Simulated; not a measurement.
**KF: response to strain**

Consider KF in the rock salt structure (space group Fm-3m, No. 225; a = 5.3068 Å). Axes: x, y, z lie along the cube axes.

Strains are applied to the cell and any free atomic positions relax.

The values are results of PBEsol (plane waves to 420 eV, PAW, without spin-orbit coupling), not measurements.

Notes on the quantities. energy relative to the base: free energy F; pressure: mean of the normal stresses, compression positive.

| case | band gap | energy relative to the base | electron mass | shortest interatomic distance | pressure |
|---|---|---|---|---|---|
| base | 6.15 eV | 0 meV/atom | 0.54 mₑ (at Γ) | 2.653 Å | -0.01 GPa |
| uniaxial strain ε_zz = −2.50 % | 6.25 eV | +2.9 meV/atom | 0.55 mₑ along z, 0.52 mₑ across (at Γ) | 2.587 Å | 0.95 GPa |
| uniaxial strain ε_zz = −2.00 % | 6.23 eV | +1.8 meV/atom | – | 2.600 Å | 0.74 GPa |
| uniaxial strain ε_zz = −1.50 % | 6.21 eV | +1.0 meV/atom | 0.54 mₑ (at Γ) | 2.614 Å | 0.53 GPa |
| uniaxial strain ε_zz = −1.00 % | 6.19 eV | +0.4 meV/atom | 0.54 mₑ (at Γ) | 2.627 Å | 0.34 GPa |
| uniaxial strain ε_zz = −0.50 % | 6.17 eV | +0.1 meV/atom | 0.54 mₑ (at Γ) | 2.640 Å | 0.16 GPa |
| uniaxial strain ε_zz = +0.50 % | 6.12 eV | +0.1 meV/atom | 0.54 mₑ (at Γ) | 2.653 Å | -0.17 GPa |
| uniaxial strain ε_zz = +2.00 % | 6.04 eV | +1.5 meV/atom | 0.54 mₑ (at Γ) | 2.653 Å | -0.60 GPa |
| uniaxial strain ε_zz = +2.50 % | 6.01 eV | +2.3 meV/atom | – | 2.653 Å | -0.73 GPa |
| uniaxial strain ε_zz = +3.00 % | 5.99 eV | +3.2 meV/atom | 0.52 mₑ along z, 0.55 mₑ across (at Γ) | 2.653 Å | -0.85 GPa |

Effective masses come from finite differences of ±0.01 Å⁻¹. No phonon test of stability was made.

The program is a code for electronic structure.
